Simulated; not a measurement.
Consider ZrS$_{2}$ in the CdI2 type structure (space group P-3m1, No. 164; a = 3.5781 Å, c = 5.5401 Å; layered, stacked along the Cartesian z axis). Axes: x lies along a and z along c of the hexagonal cell.

All numbers come from plane-wave PAW DFT at the PBEsol-D3(BJ) level (unnamed code 420 eV), no spin-orbit coupling.

Perturbation: uniaxial strain ε_xx = +1.50 %, all other strain components held at zero; the atoms relax in the strained cell.

### Question
Predict the stress tensor and what it implies for the stiffness.

### Answer
Stress of the strained cell less that of the base (GPa, compression positive):
```
  -2.09    0.00    0.00
   0.00   -0.42    0.05
   0.00    0.05   -0.18
```

Then −Δσ_ii/ε with ε = 0.0150 gives secant stiffness values (nonlinear terms included at this strain): C11 ≈ 139 GPa and C12 ≈ 28 GPa.

Stability against distortions was not tested.
